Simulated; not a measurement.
WTe2 on WTe2 (WTe2 trigonal-prismatic (1H), a metastable form; facing atoms over hollows or bridges), space group P3m1.

The geometry comes from a PBE+D3(BJ) relaxation.

```xyz
6
Lattice="3.5102 0.0000 0.0000 -1.7551 3.0399 0.0000 0.0000 0.0000 28.3400" Properties=species:S:1:pos:R:3 pbc="T T T"
Te     1.7551     1.0133     8.8973
W      0.0000     2.0266    10.7209
Te     1.7551     1.0133    12.5407
Te     0.0000     0.0000    15.7974
W      1.7551     1.0133    17.6210
Te     0.0000     0.0000    19.4426
```

Level of theory: PBE+D3(BJ) with spin-orbit coupling (plane waves to 420 eV, PAW).  Its k-point mesh 9×9×1, Fermi–Dirac width 0.01 eV. A dipole correction is on.

Task: List the levels next to the gap at Γ of this primitive (1×1) cell's zone, from the top of the valence band (the table ends after a fixed count of bands, which can cut a degenerate set).

Result: 
```
band  E − E_v (eV)
----  ------------
v8          -0.959
v7          -0.959
v6          -0.887
v5          -0.887
v4          -0.880
v3          -0.880
v2          -0.180
v1          -0.180
c1           2.396
c2           2.396
c3           2.530
c4           2.530
c5           2.807
c6           2.807
c7           2.949
c8           2.949
```
